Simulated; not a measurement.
O interstitial in zinc-blende GaAs

Calculation: PBE, PAW (plane waves to 420 eV). The supercell holds 64 host sites (2×2×2 repeats of a cell of 8 atoms), with a 2×2×2 shifted k-point sampling for the final energies. Site at the start: void with 4As nearest. Energies of charged states are corrected for periodic images (point charge plus alignment at distant sites). Dielectric constants: PBE linear response of the host. Host gap at this level: 0.16 eV. Finite-size and sampling errors can reach tenths of an eV here. PBE closes or nearly closes this host's gap, so even the neutral cell can hold carriers in host bands. Spin–orbit coupling is left out. Each state is the lowest found from its start.

Formation energies E_f are given with the Fermi level at the valence-band maximum. Chemical conditions: As-rich (Δμ(O) = -2.57 eV, bounded by beta Ga2O3; only phases computed here count, gases as isolated molecules at 0 K); Ga-rich (Δμ(O) = -3.04 eV, bounded by beta Ga2O3; only phases computed here count, gases as isolated molecules at 0 K). Reference phases: O: O2 molecule in a box.

The name describes the start; the neighbours show where the atoms ended.

Charges with a result: +1, 0, −1, −2. Others weren't obtained, and one of them could lie lower, also by skipping a charge.

| charge | moment (μB) | largest move off a lattice site (Å) | neighbours of the last O atom of the defect at the end (Å) | image correction with alignment (eV) | E_f, As-rich (eV) | E_f, Ga-rich (eV) | above the lowest spin state (eV) |
|---|---|---|---|---|---|---|---|
| +1† | quenched | 0.47 | As 1.77, Ga 1.84, Ga 2.90, As 2.97, Ga 3.31, As 3.36 | 0.09 | – | – | 0.00 |
| 0† | not spin-polarised | 0.51 | As 1.78, As 2.58, As 2.58, As 2.59 | 0.09 | 3.95 | 4.42 | 0.00 |
| −1† | fractional | 0.43 | As 1.84, As 2.59, As 2.59, As 2.59 | 0.05 | – | – | 0.00 |
| −2† | not spin-polarised | 0.72 | As 1.84, As 2.56, As 2.56, As 2.56, Ga 2.77, Ga 2.77, Ga 2.77 | 0.21 | – | – | 0.00 |
| −2† | 0.0 | 0.72 | As 1.84, As 2.56, As 2.56, As 2.56, Ga 2.77, Ga 2.77, Ga 2.77 | 0.21 | – | – | 0.00 |

† Not settled in this cell, so no level is given: charge +1: a level filled in part, carriers not clearly localised; charge 0: a correction for the charge's moments that the other states lack, level within 0.1 eV of a band edge or past it; charge −1: fractional moment, a level filled in part, carriers not clearly localised, level within 0.1 eV of a band edge or past it; charge −2: carriers not clearly localised, level within 0.1 eV of a band edge or past it.

Starting moments that weren't kept: charge +1 began with 1 μB and ended with 0.0; charge −1 began with 1 μB and ended with 0.5; charge −2 began with 2 μB and ended with 0.0.

Not the lowest form: the same atoms on another site or from another start ended lower, by 0.66 eV at charge 0; by 1.23 eV at charge −1; by 1.96 eV at charge −2.

Flagged in the runs: a strain field that reaches the edge of the cell.
